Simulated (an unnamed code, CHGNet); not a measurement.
For Li2CN2 (I4/mmm, No. 139; start mp-9610), the machine-learned potential CHGNet 0.3.0 (trained on PBE and PBE+U data) gives:

```
Quantity               Value
-------------------  -------
lattice parameter a  3.771 Å
c axis length        8.537 Å
```

Question: What does PBEsol (PAW; the unnamed code) give for the same quantities?

Answer: 
- lattice constant a: 3.661 Å (shrinks by 2.9 %)
- lattice parameter c: 8.686 Å (goes up by 1.7 %)

Changes are worked out from the printed values.

Unless a cell is named, each level is at its own relaxed cell (CHGNet 0.3.0 12.14, PBEsol 11.64 Å³/atom).

Caveats: the relaxation could not lower the start's symmetry, so the cell can be a saddle point above a distorted one (CHGNet 0.3.0, PBEsol). The unnamed code's density-functional and Hartree–Fock values are scalar-relativistic unless marked +SOC, with PAW data made under PBE.

A start named mp-… is a Materials Project structure, which can be a computed phase never made.
